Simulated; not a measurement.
# Generalised stacking-fault line: CsCl (B2 (CsCl type)), {112} plane, cut in the gap of 1.72 Å between ClCs and ClCs layers, slip along <111>

Calculation: PBE (plane waves to 420 eV, PAW).

One fault in a tilted periodic cell of 12 layers (20.605 Å high, held); atoms relax along the normal alone, which with the held height raises the peaks somewhat. Slip vector 7.285 Å long. k-points: Γ-centred 4×5×2 mesh; occupations: Fermi-Dirac, 0.050 eV; spin polarisation not allowed. Scalar-relativistic, no spin-orbit coupling.

(fraction of slip, γ (mJ/m²)): (0.000, 0); (0.056, 32); (0.111, 111); (0.167, 207); (0.222, 302); (0.278, 392); (0.333, 472); (0.389, 528); (0.444, 553); (0.500, 551); (0.556, 522); (0.611, 469); (0.667, 395); (0.722, 312); (0.778, 229); (0.833, 154); (0.889, 86); (0.944, 28)

```yaml
highest_fault_energy_on_the_line: 553 mJ/m² at 0.44 of the slip
inner minima (faults that can rest on this line): none on the points computed
steepest rise (ideal shear stress of rigid slip, from neighbouring points): 2.4 GPa
pressure_of_the_held_cell_at_the_peak: 0.51 GPa
```
